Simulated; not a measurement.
# Several settings converged on W (Im-3m, 1 atom in the cell)

```yaml
crystal:
  lattice:
    - [-1.57210, 1.57210, 1.57210]
    - [1.57210, -1.57210, 1.57210]
    - [1.57210, 1.57210, -1.57210]
  atoms:
    - { symbol: W, position: [0.00000, 0.00000, 0.00000] }
```

Base method: PBE (plane waves, PAW).

Base settings: basis.ecutwfc = 420 eV; kpoints.mp_grid.grid = 15 15 15; hamiltonian.xc = pbe; hamiltonian.pseudopotentials = {kind: paw} (the program's default PAW files); scf.occupations.method = fermi_dirac; scf.occupations.width = 0.1 eV.

The count of work is k-points × plane waves × bands × iterations; it is no time. 

**The width of Fermi-Dirac smearing**

In this ladder: kpoints.mp_grid.grid = 24 24 24.

Narrow widths need finer meshes than wide ones, so the last steps can hold mesh noise.

Only quantities that move along the ladder and can be compared are tabulated; the pressure is left out, as mesh noise can rule it at narrow widths, and the forces, as they vanish by symmetry.

```tsv
scf.occupations.width	free energy less the last step's (meV/atom)	energy extrapolated to zero width less the last step's (meV/atom)
1 eV	-1144.15	186.23
0.5 eV	-216.40	36.74
0.3 eV	-63.89	5.70
0.2 eV	-22.87	1.39
0.1 eV	0.00	0.00
```

Widest scf.occupations.width that holds the free energy within 5 meV/atom: not settled: the last two steps still differ by 23 meV/atom, over half the tolerance, so the ladder does not show it.

Widest scf.occupations.width that holds the energy extrapolated to zero width within 2 meV/atom: not settled: the last two steps still differ by 1.4 meV/atom, over half the tolerance, so the ladder does not show it.

The extrapolation to zero width removes most of the smearing's effect on the energy.

**The width of Methfessel-Paxton smearing**

In this ladder: kpoints.mp_grid.grid = 24 24 24; scf.occupations.method = methfessel_paxton.

Narrow widths need finer meshes than wide ones, so the last steps can hold mesh noise.

Only quantities that move along the ladder and can be compared are tabulated; the pressure is left out, as mesh noise can rule it at narrow widths, and the forces, as they vanish by symmetry.

| scf.occupations.width | free energy less the last step's (meV/atom) |
|---|---|
| 1 eV | 12.87 |
| 0.5 eV | 2.09 |
| 0.3 eV | 0.80 |
| 0.2 eV | 0.18 |
| 0.1 eV | -0.08 |
| 0.05 eV | 0.00 |

Widest scf.occupations.width that holds the free energy within 5 meV/atom of the last step, with all finer ones: 0.5 eV; the step before is off by 13 meV/atom.

**The mesh under tetrahedron occupations**

In this ladder: scf.occupations.method = tetrahedron; scf.occupations.width = default.

Only quantities that move along the ladder and can be compared are tabulated.

```tsv
kpoints.mp_grid.grid	free energy less the last step's (meV/atom)	pressure (GPa)	count of work / last
6 6 6	5.24	12.94	0.015
8 8 8	4.68	13.16	0.033
9 9 9	-0.55	13.04	0.033
12 12 12	-0.76	12.75	0.082
14 14 14	3.88	12.70	0.12
18 18 18	1.00	12.52	0.18
22 22 22	0.40	12.44	0.31
27 27 27	0.12	12.36	0.53
34 34 34	0.00	12.33	1.0
```

Coarsest kpoints.mp_grid.grid that holds the free energy within 0.5 meV/atom of the last step, with all finer ones: 22 22 22, at 0.31 of the last step's count of work; the step before is off by 1.0 meV/atom.

Coarsest kpoints.mp_grid.grid that holds the pressure within 0.1 GPa of the last step, with all finer ones: 27 27 27; the step before is off by 0.11 GPa.

Two neighbours can agree and both be off: 6 6 6 and 8 8 8 differ by 0.55 meV/atom in the free energy, yet lie 5.24 and 4.68 meV/atom from the last step.

On the base run: the starting cell has typed, rounded lattice constants, without a prior relaxation at this level. Its lattice was rescaled by up to half a per cent. Spin polarisation is off. In the base run, with a pressure of about 12 GPa the cell is away from its equilibrium volume at this level. The program's pressure includes its estimate of the finite-basis (Pulay) stress.

Left out of this page: 4 runs of the series outside the window shown, repeating another row's setting, or not comparable.

Keys are those of the program.
